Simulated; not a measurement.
# What isotropic strain −4.76 % does to ZrO2

Start from ZrO2 (space group P2_1/c, No. 14; a = 5.189 Å, b = 5.242 Å, c = 5.379 Å, α = γ = 90.00°, β = 99.67°).

Now apply this change: the cell is scaled by 0.9524 in all directions, atoms relaxed at fixed cell.

Computed with PBE (PAW, no SOC), earlier PAW set. Γ-centred 5×5×5 mesh, Fermi–Dirac width 0.05 eV.

The volume per atom decreases by 1.64 Å³, from 12.02 Å³ to 10.38 Å³ and the space group is still P2_1/c (No. 14). The shortest interatomic distance falls by 0.068 Å, from 2.057 Å to 1.989 Å and the energy increases by 151 meV/atom. The pressure (mean of the normal stresses, compression positive) goes from zero to 31.85 GPa and the band gap increases by 0.537 eV (3.66 eV → 4.19 eV). The gap character goes from indirect, Γ → Y₂ to indirect, Γ → k = (0.400, 0, 0.400) in the run's primitive reciprocal basis and the width of the top valence band falls by 0.06 eV (0.68 eV → 0.62 eV). The valence-band top at Γ (three highest levels, from the VBM) becomes 0.00, -0.09, -0.13 eV (base: 0.00, -0.19, -0.55 eV) and the largest internal atomic displacement amounts to 0.442 Å.

Whether these cells are dynamically stable was not tested. Under isotropic strain −4.76 % some oxygen atoms moved by over 0.3 Å within the cell while Zr hardly moved, so the response is not a plain elastic one.
